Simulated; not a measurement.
# (BaTiO3)3/(PbTiO3)3 cubic perovskite (001) superlattice on SrTiO3 (BaTiO3 and PbTiO3 held in this type, which need not be the stable form; untilted and non-polar, as the cell's symmetry holds it, where a distortion can lie lower)

A (001) superlattice of 3 unit cells of BaTiO3 and 3 of PbTiO3 (both in the cubic perovskite type), in-plane lattice that of SrTiO3; the cell holds Ba3O18Ti6Pb3 (BaTiO3 and PbTiO3 held in this type, which need not be the stable form; untilted and non-polar, as the cell's symmetry holds it, where a distortion can lie lower).

All values below come from PBE (plane waves to 420 eV, PAW). No spin–orbit coupling; the runs are not spin-polarised; with elements this heavy it can move edges by tenths of an eV. Its k-point mesh 6×6×1, Fermi–Dirac width 0.01 eV.

- period = 24.23 Å
- in-plane lattice vector = 3.936 Å
- strain of bulk BaTiO3 held on this lattice, in plane and along the normal = -2.06 %, then +1.61 %
- strain of bulk PbTiO3 held on this lattice, in plane and along the normal = -0.76 %, then +0.65 %
- PBE gap of the superlattice over the mesh and listed points off it = 1.67 eV

```xyz
30
Lattice="3.9365 0.0000 0.0000 0.0000 3.9365 0.0000 0.0000 0.0000 24.2290" Properties=species:S:1:pos:R:3 pbc="T T T"
Ba     0.0000     0.0000     0.0131
O      1.9682     1.9682     0.0147
Ti     1.9682     1.9682     2.0546
O      1.9682     0.0000     2.0546
O      0.0000     1.9682     2.0546
Ba     0.0000     0.0000     4.0975
O      1.9682     1.9682     4.0975
Ti     1.9682     1.9682     6.1404
O      1.9682     0.0000     6.1404
O      0.0000     1.9682     6.1404
Ba     0.0000     0.0000     8.1819
O      1.9682     1.9682     8.1803
Ti     1.9682     1.9682    10.2287
O      1.9682     0.0000    10.2245
O      0.0000     1.9682    10.2245
Pb     0.0000     0.0000    12.2163
O      1.9682     1.9682    12.2163
Ti     1.9682     1.9682    14.2174
O      1.9682     0.0000    14.2169
O      0.0000     1.9682    14.2169
Pb     0.0000     0.0000    16.2120
O      1.9682     1.9682    16.2120
Ti     1.9682     1.9682    18.2066
O      1.9682     0.0000    18.2071
O      0.0000     1.9682    18.2071
Pb     0.0000     0.0000    20.2078
O      1.9682     1.9682    20.2077
Ti     1.9682     1.9682    22.1953
O      1.9682     0.0000    22.1995
O      0.0000     1.9682    22.1995
```
